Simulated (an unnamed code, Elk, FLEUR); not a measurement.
Code comparison for HfIN (R-3m, 6 atoms in the cell)

Self-consistent single point.

```
CELL_PARAMETERS angstrom
      1.84638     1.06601    10.77865
     -1.84638     1.06601    10.77865
      0.00000    -2.13202    10.77865
ATOMIC_POSITIONS crystal
  Hf 0.79441 0.79441 0.79441
  Hf 0.20559 0.20559 0.20559
  I  0.39305 0.39305 0.39305
  I  0.60695 0.60695 0.60695
  N  0.13994 0.13994 0.13994
  N  0.86006 0.86006 0.86006
```

Shared settings, as the unnamed code writes them: kpoints.mp_grid.grid = 3 3 3; scf.occupations.method = fermi_dirac; scf.occupations.width = 0.0015 Ry. Potentials and cutoffs stand in the table.

```tsv
code	model	largest force (eV/Å)	gap on the mesh (eV)	cutoff
Elk	PBEsol, all-electron FP-LAPW, Elk's shipped species files, default APW+lo basis	–	0.876	default
unnamed code	PBEsol, PAW files made with PBE	0.268	0.895	30.9 Ry
FLEUR	PBEsol, all-electron FLAPW (FLEUR), scalar-relativistic valence	0.257	0.895	Kmax 4.5 1/bohr
```

Size of the force on each atom (eV/Å): Sizes of forces hide their directions.

```tsv
code	Hf1	Hf2	I3	I4	N5	N6
unnamed code	0.020	0.020	0.268	0.268	0.229	0.229
FLEUR	0.029	0.029	0.257	0.257	0.208	0.208
```

A dash marks a value that a program does not give, or that is left out as unsure.

Gaps are read on the mesh.

On the unnamed code's run: spin-orbit coupling is off.

The spread over the programs that give each value: largest force within 0.011 eV/Å; gap on the mesh within 0.019 eV.

Elk and FLEUR treat all electrons, but the usual bases taken here (sphere radii, linearisation, local orbitals, empty states) were not tested for convergence, so the values are no reference for the others.

On the base mesh (5 5 5) the same programs gave: the unnamed code pressure -1.74 GPa, gap on the mesh 1.108 eV; Elk gap on the mesh 1.090 eV; FLEUR gap on the mesh 1.109 eV.

The values differ from the base mesh's, so the mesh still matters here: the table compares the programs at equal settings.

The starting cell comes from a database of computed structures (which also holds hypothetical and non-ambient phases and stackings), without a prior relaxation at this level.

Keys are those of the unnamed code.
